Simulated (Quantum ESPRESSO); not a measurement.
# Sensitivity of a calculation on TaCu₆O₈ (Fm-3m, 15 atoms in the cell) to its settings

```yaml
crystal:
  lattice:
    - [-4.61823, 0.00000, 4.61823]
    - [0.00000, 4.61823, 4.61823]
    - [-4.61823, 4.61823, 0.00000]
  atoms:
    - { symbol: Ta, position: [0.00000, 0.00000, 0.00000] }
    - { symbol: Cu, position: [0.00000, 0.00000, 0.50000] }
    - { symbol: Cu, position: [0.50000, 0.50000, 0.00000] }
    - { symbol: Cu, position: [0.50000, 0.00000, 0.00000] }
    - { symbol: Cu, position: [0.00000, 0.50000, 0.50000] }
    - { symbol: Cu, position: [0.00000, 0.50000, 0.00000] }
    - { symbol: Cu, position: [0.50000, 0.00000, 0.50000] }
    - { symbol: O, position: [0.13442, 0.13442, 0.59674] }
    - { symbol: O, position: [0.86558, 0.86558, 0.40326] }
    - { symbol: O, position: [0.86558, 0.40326, 0.86558] }
    - { symbol: O, position: [0.13442, 0.59674, 0.13442] }
    - { symbol: O, position: [0.13442, 0.13442, 0.13442] }
    - { symbol: O, position: [0.86558, 0.86558, 0.86558] }
    - { symbol: O, position: [0.40326, 0.86558, 0.86558] }
    - { symbol: O, position: [0.59674, 0.13442, 0.13442] }
```

Base run A: PBEsol, PSlibrary PAW (PBE) pseudopotentials (Quantum ESPRESSO), self-consistent single point.

Its settings: ecutwfc = 55 Ry; ecutrho = 330 Ry; occupations = smearing; smearing = cold; degauss = 0.0073499 Ry; input_dft = pbesol; K_POINTS = automatic 5 5 5 0 0 0; conv_thr = 1e-10 Ry.

The starting cell comes from a database of computed structures (which also holds hypothetical and non-ambient phases and stackings), without a prior relaxation at this level. Spin polarisation is off; with an odd number of electrons in the cell that forces a metal, and a magnetic state may lie lower. In the base run, with a pressure of about -6 GPa the cell is away from its equilibrium volume at this level.

ΔF is the free energy per atom less that of run A. A dash stands where there is no value to compare (another energy zero or no entropy term, no result, no spin, no clean gap, or a mesh too coarse for one). Total energies depend on the potentials, the functional and any Hubbard or dispersion term, so they are compared only between runs that share all of them.

Run A gave: pressure (GPa) -6.16; largest force (eV/Å) 0.082; k-points 10; valence electrons 127.

Runs:
- B: ecutwfc: 55 Ry → 50 Ry; ecutrho: 330 Ry → 300 Ry
- C: parallel starting moments of only 0.05 μB on each Cu, too small to rule out a magnetic state; nspin: default → 2
- D: K_POINTS: automatic 5 5 5 0 0 0 → automatic 5 5 5 1 1 1
- E: lattice scaled by 1.015; ecutwfc: 55 Ry → 33 Ry; ecutrho: 330 Ry → 198 Ry
- F: mixing_beta: default → 0.2
- G: ecutwfc: 55 Ry → 75 Ry; ecutrho: 330 Ry → 600 Ry; pseudopotentials: {Ta: Ta.pbe-spn-kjpaw_psl.1.0.0.UPF, Cu: Cu.pbe-dn-kjpaw_psl.1.0.0.UPF, O: O.pbe-n-kjpaw_psl.0.1.UPF} → {Ta: Ta_pbe_v1.uspp.F.UPF, Cu: Cu_ONCV_PBE-1.0.oncvpsp.upf, O: O.pbe-n-kjpaw_psl.0.1.UPF}
- H: occupations: smearing → tetrahedra; smearing: cold → default; degauss: 0.0073499 Ry → default

Task: What does run G change against A?

Result: The pressure goes from -6.16 to -6.65 GPa and the largest force goes from 0.082 to 0.022 eV/Å.

Task: What does run H change against A?

Result: The free energy hardly moves (within 1 meV/atom), the pressure stays at -6.16 GPa and the largest force goes from 0.082 to 0.093 eV/Å.

Task: What does run E change against A?

Result: The free energy goes up by 291 meV/atom, the pressure goes from -6.16 to -29.01 GPa and the largest force goes from 0.082 to 0.330 eV/Å. Two things change at once here, and most of the rise in energy and of the shift in pressure is basis-set error from the low cutoff of 33 Ry, not the effect of the stretched lattice.

```
run  ΔF (meV/atom)  pressure (GPa)  largest force (eV/Å)  k-points  valence electrons
---  -------------  --------------  --------------------  --------  -----------------
A             0.00           -6.16                 0.082        10                127
B              5.2           -6.42                 0.083        10                127
C             0.07           -6.16                 0.082        10                127
D             0.33           -6.14                 0.084        19                127
E            291.1          -29.01                 0.330        10                127
F             0.00           -6.16                 0.082        10                127
G                –           -6.65                 0.022        10                175
H             0.21           -6.16                 0.093        10                127
```
